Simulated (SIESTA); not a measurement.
SIESTA run on Li2ZrN2 (P-3m1, lowered to P3m1 by moving one Li atom; 5 atoms in the cell): relaxation of the atoms.

Method of the run: SIESTA with LDA PW92, numerical atomic orbitals DZP, PseudoDojo LDA standard norm-conserving potentials (rewritten from UPF to PSML).

The change in words: one atom moved by 0.15 angstrom; MD.TypeOfRun: default → CG; MD.Steps: default → 40; MD.MaxForceTol: default → 0.001 eV/Ang. Reference geometry:
```xyz
5
Lattice="3.2881 0.0000 0.0000 -1.6441 2.8476 0.0000 0.0000 0.0000 5.4501" Properties=species:S:1:pos:R:3 pbc="T T T"
Li     1.6441     0.9492     2.0905
Li     0.0000     1.8984     3.3596
Zr     0.0000     0.0000     0.0000
N      1.6441     0.9492     4.2342
N      0.0000     1.8984     1.2159
```

Reference input (self-consistent single point, DFT, LDA PW92, numerical atomic orbitals DZP, PseudoDojo LDA standard norm-conserving potentials (rewritten from UPF to PSML)): XC.functional = LDA; XC.authors = PW92; potentials = PseudoDojo LDA standard; PAO.BasisSize = DZP; PAO.EnergyShift = 0.01 Ry; MeshCutoff = 300 Ry; kgrid.MonkhorstPack = 4 4 2; OccupationFunction = FD; ElectronicTemperature = 20 meV; PAO.Polarization.NonPerturbative = true; MaxSCFIterations = 150; SCF.Mixer.Method = Pulay. This run's input differs from it in these lines:

```diff
@@ -19,3 +19,3 @@
 %block AtomicCoordinatesAndAtomicSpecies
-     3.106850176    1.793736952    3.950470718  1
+     3.106850176    1.793736952    4.233925772  1
     -0.000002477    3.587479286    6.348746421  1
@@ -46,2 +46,5 @@
 Diag.ParallelOverK           true
+MD.TypeOfRun                 CG
+MD.Steps                     40
+MD.MaxForceTol               0.001 eV/Ang
 WriteForces                  true
```

Output, abridged:

```
        iscf     Eharris(eV)        E_KS(eV)     FreeEng(eV)     dDmax    Ef(eV) dHmax(eV)
   scf:    1    -2287.139922    -2325.738786    -2325.738786  1.679878 -7.801292 12.665394
   scf:    2    -2339.368549    -2335.036535    -2335.036535  0.155129 -7.689109  3.239744
   scf:    3    -2335.355152    -2335.330837    -2335.330837  0.053527 -7.711637  0.440444
   scf:    4    -2335.360477    -2335.353932    -2335.353932  0.019210 -7.803574  0.533205
   scf:    5    -2335.364387    -2335.362463    -2335.362463  0.026306 -8.107111  0.129705
   [... 3 lines left out ...]
   scf:    9    -2335.363575    -2335.363576    -2335.363576  0.000764 -8.073858  0.005893
   scf:   10    -2335.363577    -2335.363578    -2335.363578  0.000185 -8.076657  0.002611
   scf:   11    -2335.363579    -2335.363579    -2335.363579  0.000054 -8.075756  0.000174
   scf:   12    -2335.363579    -2335.363579    -2335.363579  0.000005 -8.075815  0.000038
SCF Convergence by DM+H criterion
max |DM_out - DM_in|         :     0.0000045106
max |H_out - H_in|      (eV) :     0.0000382114
SCF cycle converged after 12 iterations

Using DM_out to compute the final energy and forces

siesta: E_KS(eV) =            -2335.3636

siesta: E_KS - E_eggbox =     -2335.3636

siesta: Atomic forces (eV/Ang):
     1   -0.000012    0.000007   -1.187221
   [... lines left out ...]
outcell: Cell volume (Ang**3)        :     51.0314
        iscf     Eharris(eV)        E_KS(eV)     FreeEng(eV)     dDmax    Ef(eV) dHmax(eV)
siesta: FreeEng =     -2335.464191
   [... lines left out ...]

siesta: Atomic forces (eV/Ang):
siesta:      1    0.000015    0.000107    0.001481
siesta:      2   -0.000026    0.000128   -0.000838
siesta:      3    0.000022   -0.000823    0.000238
siesta:      4    0.000041    0.000081   -0.000474
siesta:      5   -0.000057    0.000131    0.001128
siesta: ----------------------------------------
siesta:    Tot   -0.000004   -0.000375    0.001534

siesta: Stress tensor (static) (eV/Ang**3):
siesta:     0.039718    0.000000    0.000001
siesta:     0.000000    0.039704   -0.000003
siesta:     0.000001   -0.000003    0.033131

siesta: Cell volume =         51.031447 Ang**3

siesta: Pressure (static):
siesta:                Solid            Molecule  Units
siesta:          -0.00040862         -0.00040844  Ry/Bohr**3
siesta:          -0.03751793         -0.03750119  eV/Ang**3
siesta:         -60.11034999        -60.08353307  kBar
```

The relaxation ended unconverged. 

The starting cell comes from a database of computed structures (which also holds hypothetical and non-ambient phases and stackings), without a prior relaxation at this level. Its lattice was rescaled by up to half a per cent. For this run, on top of that: one atom moved by 0.15 angstrom. Values carry the incompleteness of an atom-centred basis.

Cost on one core of a shared machine: roughly 10 min.
